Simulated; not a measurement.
BaTiO3 (R3m, No. 160, 5 atoms in the cell; start mp-5020) was calculated with PBEsol (plane waves, PAW).

Run with plane-wave cutoff 520 eV, 8×8×8 k mesh, Fermi–Dirac smearing 0.01 eV, no spin polarisation, scalar-relativistic PAW data made under PBE.

Cell (relaxed at this level):

```yaml
crystal:
  lattice:
    - [2.81731, 1.62658, 2.30834]
    - [-2.81731, 1.62658, 2.30834]
    - [0.00000, -3.25315, 2.30834]
  atoms:
    - { symbol: Ba, position: [0.00041, 0.00041, 0.00041] }
    - { symbol: Ti, position: [0.51141, 0.51141, 0.51141] }
    - { symbol: O, position: [0.48850, 0.98226, 0.48850] }
    - { symbol: O, position: [0.48850, 0.48850, 0.98226] }
    - { symbol: O, position: [0.98226, 0.48850, 0.48850] }
```

Task: Predict the band gap, smallest direct gap on the k points sampled and direct gap at Γ.

Result: 
* **band gap**: 2.32 eV
* **smallest direct gap on the k points sampled**: 2.61 eV
* **direct gap at Γ**: 2.62 eV

Spin–orbit coupling is not included.

Computed values are for the static lattice.

Computing time: roughly 12 core-seconds.

A start named mp-… is a Materials Project structure, which need not be a measured phase.
